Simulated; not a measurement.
A geometry from early in the relaxation of Au on the 1x1 (101) surface of anatase TiO2 (cut with top plane O), one in a 2x1 cell, started at the site 'top O'.

Host crystal: anatase TiO2, with a band gap (PBE, scalar-relativistic without spin-orbit coupling).

```xyz
37
Lattice="7.5975 0.0000 0.0000 1.8994 5.2090 0.0000 0.0000 0.0000 28.5000" Properties=species:S:1:pos:R:3 pbc="T T T"
O      1.8994     2.2734     9.5548
O      5.6981     2.2734     9.5548
Ti     1.8994     3.8696    10.4672
Ti     5.6981     3.8696    10.4672
O      3.7988     4.3968    10.2347
O      7.5975     4.3968    10.2347
O      3.7988     0.6610    10.9426
O      7.5975     0.6610    10.9426
Ti     1.8994     1.0646    10.9433
Ti     5.6981     1.0646    10.9433
O      1.8994     2.8956    11.9562
O      5.6982     2.8956    11.9562
O      1.8994     0.6402    13.0347
O      5.6981     0.6402    13.0347
Ti     1.8994     2.3938    13.9557
Ti     5.6982     2.3918    13.9585
O      3.7990     2.8117    14.0012
O      7.5973     2.8116    13.9999
O      1.8995     4.3251    14.5015
O      5.6981     4.3241    14.5021
Ti     3.7988     4.7439    14.5423
Ti     7.5975     4.7436    14.5411
O      1.8992     1.2887    15.4605
O      5.6983     1.2860    15.4662
O      3.7986     4.2339    16.5508
O      7.5977     4.2374    16.5444
Ti     1.8985     0.8667    17.5419
Ti     5.6989     0.8589    17.5555
O      3.7987     1.2592    17.5548
O      7.5974     1.2632    17.5604
O      1.8997     2.7397    18.2669
O      5.6976     2.7365    18.2649
Ti     3.7985     3.2506    18.0349
Ti     7.5975     3.2649    18.0345
O      3.7999     4.8640    18.9650
O      7.5962     4.8615    18.9456
Au     3.7999     4.8564    21.0931
```

Model: 37-atom slab, 9.4 Å thick at the start under the adsorbate (thin: gaps and levels are the slab's own), 3x4x1 mesh, Fermi-Dirac 0.01 eV, dipole correction, one frame; no symmetry held; spin-polarised, no spin-orbit, no U, no dispersion correction.

Which of the free atoms feel forces over three tenths of the largest with PBE, and what are they? Held atoms (counted from 1): 1, 2, 3, 4, 5, 6, 7, 8, 9, 10, 11, 12, 13, 14.



| atom | Fx (eV/Å) | Fy | Fz |
|---|---|---|---|
| Ti27 | -0.06 | 0.28 | -0.56 |
| Ti33 | 0.00 | -0.43 | -0.17 |
| O35 | 0.00 | 0.03 | 0.29 |
| Au37 | 0.00 | -0.01 | 0.29 |
